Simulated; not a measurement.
# H2 on the 1x1 (101) surface of anatase TiO2 (cut with top plane O), one in a 2x1 cell, started at the site 'hollow O-O-O over O at depth 4.4 Å'

All values below come from PBE with D3(BJ) dispersion (plane waves to 420 eV, PAW).

Slab: 38 atoms, 9.4 Å thick at the start under the adsorbate (thin: gaps and levels are the slab's own); k 3x4x1, smearing 0.01 eV, dipole-corrected; 14 atoms held, the rest relaxed; no symmetry held; no spin, no spin-orbit, no U. At the end no host atom lies within bonding distance. In D3-corrected PBE this state lies 0.08 eV over the lowest of the starts that converged ('over Ti at depth 1.4 Å').

```
Item                                                                                                                    Value
--------------------------------------------------------------------------------------  -------------------------------------
adsorption energy against H2(g)                                                                                     -0.068 eV
gap of the slab on its k-mesh                                                                                         2.53 eV
highest filled level below the top vacuum level                                                                       7.56 eV
change of the step from the bottom to the top vacuum level, against the clean slab                                   0.048 eV
energy released by relaxation                                                                                         0.35 eV
height of the binding atom over the mean of the host atoms within 0.3 Å of the top one                                2.365 Å
nearest host atoms of the binding atom                                                  O at 2.83 Å, O at 3.29 Å, O at 3.84 Å
largest move of a host atom                                                                                            0.07 Å
cost                                                                                             very roughly 14 core-minutes
```

A negative adsorption energy means that the adsorbate is more stable on the surface than in its reference.
